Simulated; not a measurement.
The reference is KNbO3 in the cubic perovskite structure (space group Pm-3m, No. 221; a = 3.9865 Å).

It is then changed as follows: full substitution Nb → Ta; the structure is relaxed again.

Levels (PAW): PBEsol (420 eV, spin-orbit coupling left out); r2SCAN (500 eV, spin-orbit coupling left out).

The geometry is relaxed with PBEsol.

```
Item                                  Value
--------------------------  ---------------
PBEsol gap character        indirect, R → Γ
PBEsol smallest direct gap          2.75 eV
PBEsol band gap                     2.14 eV
PBEsol pressure                    0.00 GPa
```

Q: What does r2SCAN give at this geometry for the gap character, smallest direct gap, band gap and pressure?

A: The gap character stays indirect, R → Γ; the smallest direct gap rises by 0.526 eV (2.75 eV → 3.27 eV); the band gap increases by 0.50 eV (2.14 eV → 2.64 eV); the pressure goes from zero to 0.77 GPa.

Single points use the geometry relaxed with PBEsol. Their cutoffs differ, which shifts pressures a little. With Ta present, leaving out spin-orbit coupling can change the band edges. Stability against distortions was not tested. Many cubic perovskites are stable only at high temperature; tilts and polar distortions were not tested. This is not the structure that KNbO3 has at room temperature and ambient pressure.
